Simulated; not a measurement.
Start from Cd in the hcp (Mg type) structure (space group P6_3/mmc, No. 194; a = 3.016 Å, c = 5.822 Å).

The change: a hydrostatic pressure of 0.9 GPa.

Levels (PAW, earlier PAW set): PBE (420 eV, no spin-orbit coupling); r2SCAN (500 eV, no spin-orbit coupling).

The geometry is relaxed with PBE.

- PBE pressure: 0.9 GPa

With r2SCAN at the same geometry, the pressure falls by 2.3 GPa (0.9 GPa → -1.4 GPa).

Single points use the geometry relaxed with PBE. Their cutoffs differ, which shifts pressures a little. Load acts through the strain it causes; cell and atoms are relaxed under it. Stability against distortions was not tested.
